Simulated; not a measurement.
Consider this model of amorphous Si30N44Hf3.

```
CELL_PARAMETERS angstrom
      9.80063    -0.00043     0.06602
     -0.00043     9.50735     0.00860
      0.06602     0.00860     9.33866
ATOMIC_POSITIONS crystal
  Si 0.35573 0.63687 0.55024
  Si 0.33483 0.44629 0.12936
  Si 0.81163 0.37175 0.11049
  Si 0.13137 0.12628 0.79377
  Si 0.63584 0.33246 0.69327
  Si 0.64767 0.57748 0.58606
  Si 0.32203 0.02328 0.46917
  Si 0.58418 0.37814 0.35020
  Si 0.83540 0.16063 0.86470
  Si 0.93033 0.61967 0.58071
  Si 0.74165 0.12169 0.50272
  Si 0.43768 0.06625 0.79993
  Si 0.20373 0.64512 0.94639
  Si 0.81522 0.58204 0.86164
  Si 0.96231 0.86010 0.82008
  Si 0.59265 0.57434 0.08061
  Si 0.31255 0.34561 0.42854
  Si 0.52011 0.08816 0.28304
  Si 0.03358 0.99195 0.30575
  Si 0.06462 0.38286 0.95372
  Si 0.53252 0.88309 0.52824
  Si 0.27891 0.07368 0.08645
  Si 0.54051 0.26557 0.98970
  Si 0.08996 0.27915 0.22128
  Si 0.78236 0.94559 0.32917
  Si 0.16373 0.76973 0.46014
  Si 0.20987 0.83493 0.77431
  Si 0.16768 0.42985 0.68018
  Si 0.42222 0.82995 0.98599
  Si 0.34454 0.74492 0.21464
  N  0.44535 0.15903 0.11729
  N  0.84084 0.97967 0.88394
  N  0.27714 0.08573 0.89374
  N  0.02430 0.67380 0.43247
  N  0.91075 0.47736 0.98631
  N  0.40740 0.98123 0.63740
  N  0.50268 0.72528 0.12256
  N  0.72135 0.66723 0.99188
  N  0.09071 0.77957 0.91558
  N  0.78328 0.61591 0.47604
  N  0.89808 0.08475 0.40191
  N  0.37007 0.17926 0.40810
  N  0.66393 0.98525 0.20686
  N  0.30653 0.69598 0.38282
  N  0.72619 0.25160 0.99377
  N  0.68738 0.47575 0.21279
  N  0.53058 0.94805 0.90518
  N  0.69864 0.49686 0.75012
  N  0.25264 0.61001 0.11964
  N  0.41667 0.42353 0.29584
  N  0.33920 0.73763 0.86112
  N  0.88802 0.70810 0.74188
  N  0.58721 0.41599 0.53215
  N  0.30993 0.89726 0.11689
  N  0.69987 0.94358 0.50536
  N  0.14583 0.33482 0.38151
  N  0.91577 0.85475 0.24885
  N  0.92846 0.34993 0.24050
  N  0.08287 0.96457 0.72715
  N  0.52101 0.70372 0.57521
  N  0.21867 0.72927 0.62747
  N  0.00258 0.21949 0.89135
  N  0.11683 0.10021 0.18133
  N  0.52039 0.23120 0.80325
  N  0.15917 0.24316 0.65758
  N  0.31111 0.46303 0.57586
  N  0.16034 0.94675 0.42550
  N  0.77468 0.20953 0.66618
  N  0.17019 0.48946 0.85234
  N  0.48471 0.43988 0.01797
  N  0.99830 0.45971 0.62424
  N  0.63786 0.20496 0.37313
  N  0.45162 0.93488 0.37293
  N  0.19038 0.34269 0.08322
  Hf 0.88698 0.62648 0.28338
  Hf 0.69737 0.88655 0.01848
  Hf 0.99751 0.27290 0.51802
```

Methods: PBE, scalar-relativistic without spin-orbit coupling; r2SCAN, scalar-relativistic without spin-orbit coupling; HSE06, scalar-relativistic without spin-orbit coupling. Neutral PBE cell: geometry relaxed on the zone centre alone; pressure and energy then taken on a 2×2×2 Γ-centred mesh; Fermi-Dirac width 0.02 eV; no spin polarisation. Exact exchange is cut at the faces of this 9 Å cell, which leaves hybrid gaps a finite-size error.

A CHGNet melt-quench gave the starting glass, which DFT then relaxed. N atoms were pushed apart during the dynamics, to hinder bonds among them. The hot cell started wider than the set density and was brought back towards it in steps. It is the lowest in DFT energy of 2 quenches. It is a model cell: composition and starting density were chosen by hand, and all elements were melted together. No dispersion term was used. Cooling ran many orders faster than in experiment, which tends to leave more defects and strain. One small periodic cell is one sample of the glass; other quenches scatter about these values. The volume was held where the preparation left it and the shape relaxed.

Question: Give the pressure and the spacing of the highest filled and lowest empty levels.

Answer: 
```yaml
Pressure on a 2×2×2 Γ-centred mesh: 0.56 GPa
Largest force and stress component on that mesh (the relaxation ran on the zone centre alone): 0.08 eV/Å and 0.6 GPa
Level gap on a 2×2×2 Γ-centred mesh (PBE): 1.91 eV
Level gap at the zone centre (PBE): 1.91 eV
Level gap at the zone centre (r2SCAN): 2.24 eV
Level gap at the zone centre (HSE06): 3.11 eV
Distance between the nearest levels spread over more than a fifth of the atoms or a third of the atoms of their main element (six at least) (PBE, zone centre): 2.18 eV
```

Question: At PBE and the zone centre, how localised are the states just below and above the Fermi level (participation number: the atoms over which a state spreads)?

Answer: The highest filled state is spread over 9.1 atoms' worth, largest on N42, with weights by element (charge in smoothed Voronoi cells) N 0.90, Si 0.09, Hf 0.01. The lowest empty state is spread over 6.6 atoms' worth, largest on Hf75, with weights by element (charge in smoothed Voronoi cells) Hf 0.41, N 0.39, Si 0.20.

At PBE the states at both edges of the gap sit on few of the 77 atoms. The lowest empty one passes as spread out in the 2.18 eV distance above only by the six-atom rule for its main element, Hf, so that distance is no mobility gap between fully extended states.

Bonds are counted up to Si-Si 2.60 Å, Si-N 2.16 Å, Si-Hf 2.89 Å, N-N 1.70 Å, N-Hf 2.71 Å, Hf-Hf 3.34 Å. Two cations that share two anions don't count as bonded, nor two that share one unless they lie closer than Si-Si 2.38 Å, Si-Hf 2.81 Å, Hf-Hf 3.25 Å.

Added carriers, by the program with PBE, scalar-relativistic without spin-orbit coupling on the zone centre alone. Charged cells keep the cell fixed and stand in a uniform background, with no image correction, at a width of 0.01 eV; where the count is odd the moment is locked at 1 μB, unless the neutral cell bore moments. Each starts from the undistorted neutral geometry alone. PBE's self-interaction favours spread-out carriers, so it can miss traps that a hybrid finds.

Question: What happens at PBE when the cell takes an extra electron and the atoms relax?

Answer: Relaxation lowers the charged cell by 0.51 eV. The largest moves are Hf75 0.30 Å, N34 0.25 Å, N58 0.19 Å, N57 0.19 Å. The level that holds the added charge spreads over 7.4 atoms' worth, most on Hf75 (weight 0.29): a partly localised carrier. Bonds broken: N58-Hf75. Bonds formed: N58-Hf77. Made neutral again at that geometry, the cell lies +0.78 eV from the neutral start (a closed shell was imposed there, with levels 0.53 eV apart, so this is an upper bound).

Question: What happens at PBE when the cell takes a hole and the atoms relax?

Answer: Relaxation lowers the charged cell by 0.31 eV. The largest moves are N42 0.29 Å, Si18 0.27 Å, Si17 0.16 Å, Hf77 0.15 Å. The level that was emptied spreads over 4.1 atoms' worth, most on N42 (weight 0.43): a localised (trapped) carrier, which neighbours of that atom can share. Bonds broken: Si18-N42. Made neutral again at that geometry, the cell lies +0.69 eV from the neutral start.
